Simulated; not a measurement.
The parent structure is PbF2 in the fluorite structure (space group Fm-3m, No. 225; a = 5.899 Å).

It is then changed as follows: cell and atoms relaxed at a pressure of 5 GPa.

Levels (PAW): PBEsol (420 eV, no spin-orbit coupling); PBEsol+SOC (420 eV, noncollinear with spin-orbit coupling).

The geometry is relaxed with PBEsol.

| Quantity | Value |
|---|---|
| PBEsol pressure | 4.99 GPa |
| PBEsol lowest conduction level above the VBM at special points | X 4.28 eV; L 4.89 eV; K 5.26 eV; U 5.26 eV |
| PBEsol smallest direct gap | 4.44 eV |

How does going to PBEsol+SOC change the pressure, lowest conduction level above the VBM at special points and smallest direct gap?

The pressure decreases by 0.145 GPa, from 4.99 GPa to 4.85 GPa; the lowest conduction level above the VBM at special points becomes X 3.91 eV; L 4.53 eV; K 4.72 eV; U 4.72 eV (PBEsol: X 4.28 eV; L 4.89 eV; K 5.26 eV; U 5.26 eV); the smallest direct gap falls by 0.37 eV (4.44 eV → 4.07 eV).

Single points use the geometry relaxed with PBEsol. Differences between runs with and without spin-orbit coupling are approximate. Spin-orbit coupling, missing from the scalar runs, can matter with Pb. Load acts through the strain it causes; cell and atoms are relaxed under it. Whether these cells are dynamically stable was not tested. Competing high-pressure phases were not computed.
